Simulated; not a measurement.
Step 1 of the relaxation of Sc on the Si site in 4H silicon carbide, charge 0: positions (Å) and forces (eV/Å). Computed with PBE, PAW (plane waves to 420 eV). 2×2×2 shifted k-points, spin-polarised from a moment of 1 μB. The relaxation began from the geometry relaxed at the charge before, with small random moves. Other starts of this defect can end lower.

```
96
Lattice="9.2823 0.0000 0.0000 0.0000 10.7182 0.0000 0.0000 0.0000 10.1293" Properties=species:S:1:pos:R:3:forces:R:3 pbc="T T T"
Si     0.0274    -0.0081     5.1212   -0.7649    0.3436   -0.4637
Si     0.0022    -0.0019    10.1233    0.0203   -0.9952   -0.3584
Sc     0.0016     1.8058     2.5113   -0.0559   -0.3882    0.7226
Si     0.0011     3.5704     7.6004   -0.0117    0.1711    0.0244
Si     1.5450     0.8925     7.6116    0.0974   -0.0256   -0.3786
Si     1.5549     2.6465     5.1094    0.4089    0.5625   -0.2239
Si     1.5455     2.6848    10.1377    0.5243    0.2245   -0.4325
Si     1.5915     4.4975     2.5453   -0.2047   -0.4281   -0.2190
C     -0.0274    -0.1949     1.8150    0.5899   -0.0399    0.4557
C      0.0064    -0.0270     6.9966   -0.0920    0.0825    0.1671
C      0.0083     1.8174     4.6603    0.1044   -1.1378   -0.6458
C      0.0021     3.6078     9.5160    0.0155   -0.8566   -0.4184
C      1.5223     0.8897     9.4826    0.5885    0.2160    0.7566
C      1.7209     2.7636     1.8547    0.2690    0.7695   -0.4908
C      1.5641     2.6880     6.9928    0.0780   -0.0983    0.1952
C      1.5420     4.4316     4.4359    0.2934    0.5259    0.2221
Si     0.0020     5.3607     5.0546   -0.2326   -0.3518   -0.0442
Si     0.0041     5.3520    10.1266    0.0097    0.6023    0.0653
Si     0.0015     7.1344     2.5306   -0.0270   -0.1109   -0.1721
Si     0.0042     8.9081     7.5928   -0.0652   -0.0992    0.1183
Si     1.5532     6.2480     7.5874   -0.0081   -0.0522    0.0961
Si     1.5525     8.0337     5.0542    0.0757    0.1889   -0.0301
Si     1.5546     8.0283    10.1306   -0.2201    0.0745    0.0062
Si     1.5408     9.8215     2.5311    0.0821   -0.4479   -0.0852
C      0.0190     5.3274     1.8852   -0.1224    0.5483    0.2354
C      0.0017     5.3602     6.9609   -0.0195   -0.0801   -0.1150
C      0.0004     7.1454     4.4273    0.1026   -0.0326    0.0806
C     -0.0031     8.8951     9.4772    0.0967    0.2677    0.2151
C      1.5478     6.2478     9.4974    0.1742   -0.1030   -0.0648
C      1.5646     8.0019     1.8998   -0.1297    0.3560    0.0257
C      1.5548     8.0271     6.9524   -0.0485    0.1198   -0.0475
C      1.5627     9.8525     4.4402   -0.4444   -0.6801   -0.0519
Si     3.0912    -0.0006     5.0599    0.4619    0.0709   -0.0297
Si     3.0955     0.0011    10.1339   -0.1218    0.0500    0.2701
Si     3.1251     1.8267     2.5382   -0.0974   -1.1354    0.0048
Si     3.1063     3.5781     7.5965    0.0438    0.1036   -0.0370
Si     4.6387     0.8935     7.5916    0.0744    0.0568    0.0484
Si     4.6408     2.6750     5.0503    0.4065   -0.0059    0.0858
Si     4.6387     2.6884    10.1343    0.0501   -0.1889   -0.1293
Si     4.6429     4.4656     2.5249    0.1309    0.0170    0.2226
C      3.1041    -0.0065     1.9327   -0.3638    0.5408   -0.7598
C      3.0969     0.0032     6.9555   -0.1917    0.0193    0.1654
C      3.1111     1.7682     4.4139   -0.2111    0.4098    0.6420
C      3.1165     3.5877     9.4830   -0.2431   -0.1641    0.1441
C      4.6476     0.8926     9.5019   -0.0865    0.1232   -0.0236
C      4.6433     2.6762     1.9003    0.5127    0.2796   -0.1889
C      4.6422     2.6803     6.9554   -0.0664   -0.1073   -0.1113
C      4.6456     4.4685     4.4308   -0.1061   -0.1454   -0.0757
Si     3.1013     5.3581     5.0536   -0.1926   -0.1354    0.0406
Si     3.1083     5.3585    10.1275   -0.1534    0.1831   -0.0649
Si     3.1098     7.1503     2.5257    0.1657    0.1482    0.1275
Si     3.0879     8.9349     7.5968    0.1956   -0.0718   -0.0579
Si     4.6397     6.2569     7.5954    0.0905    0.0524   -0.1430
Si     4.6438     8.0488     5.0635    0.0291   -0.0783    0.0345
Si     4.6481     8.0482    10.1276   -0.1845    0.0578   -0.0156
Si     4.6481     9.8410     2.5293   -0.2837   -0.2949    0.4442
C      3.1241     5.3851     1.8933   -0.0277   -0.0173   -0.0219
C      3.1013     5.3625     6.9486   -0.0458   -0.0604    0.1095
C      3.1040     7.1438     4.4297   -0.1039    0.0682   -0.0317
C      3.0891     8.9352     9.5037    0.0866    0.0152   -0.0842
C      4.6397     6.2703     9.4937    0.0659   -0.1636    0.0829
C      4.6446     8.0625     1.8909   -0.0202   -0.0488    0.0160
C      4.6444     8.0413     6.9630   -0.0724    0.1150    0.0283
C      4.6409     9.8327     4.4394    0.0610   -0.0748   -0.0271
Si     6.1942     0.0063     5.0609   -0.0705   -0.0292    0.0405
Si     6.1973     0.0038    10.1303   -0.1055   -0.1256    0.2432
Si     6.2149     1.7893     2.5132   -0.4966    0.2586    0.6082
Si     6.1756     3.5765     7.5988   -0.0451    0.2051   -0.2750
Si     7.7354     0.8943     7.6121    0.0351   -0.0853   -0.0849
Si     7.7680     2.6989     5.0902   -0.7414   -0.1874    0.3233
Si     7.7190     2.7029    10.0865   -0.0586    0.0837    0.2886
Si     7.7221     4.4718     2.4852   -0.1772    0.9265    1.0268
C      6.1651     0.0070     1.9182    0.7976    0.0058   -0.5532
C      6.1865     0.0032     6.9599    0.1372    0.0496    0.1655
C      6.2289     1.7897     4.4446   -0.3346    0.0850   -0.3116
C      6.1646     3.5901     9.4740   -0.0204   -0.0489    0.2124
C      7.7604     0.8904     9.5365   -0.5770    0.3270   -0.6210
C      7.5891     2.8157     1.8152   -0.6407   -0.8296   -0.6586
C      7.7151     2.6891     6.9905    0.1839    0.0126    0.2188
C      7.7009     4.4506     4.4292    0.8520    0.5118   -0.3067
Si     6.1937     5.3584     5.0556   -0.2868    0.1115    0.1082
Si     6.1824     5.3651    10.1325   -0.0748    0.1110   -0.2009
Si     6.1710     7.1480     2.5225    0.0154    0.0972    0.2998
Si     6.1958     8.9394     7.5941   -0.1372   -0.1687   -0.0218
Si     7.7314     6.2501     7.5892    0.0376   -0.0633    0.0856
Si     7.7362     8.0326     5.0593   -0.2279   -0.1812    0.0443
Si     7.7327     8.0228    10.1315    0.0784    0.2036    0.0245
Si     7.7341     9.8158     2.5404   -0.4132   -0.6525   -0.0093
C      6.1620     5.3850     1.8925    0.1583   -0.0793   -0.1379
C      6.1870     5.3645     6.9586   -0.0521   -0.1044   -0.0565
C      6.1791     7.1471     4.4330    0.1329   -0.0842   -0.0772
C      6.1885     8.9322     9.5000    0.1849    0.1309   -0.0054
C      7.7333     6.2497     9.4952    0.0121   -0.2064    0.0653
C      7.7196     8.0019     1.9015    0.0581    0.2405   -0.0721
C      7.7311     8.0266     6.9572    0.0872    0.1543   -0.0541
C      7.7149     9.7991     4.4508    0.8027    0.5872   -0.1178
```

The cell's energy here lies 0.50 eV above the relaxed end, reached after 6 steps.
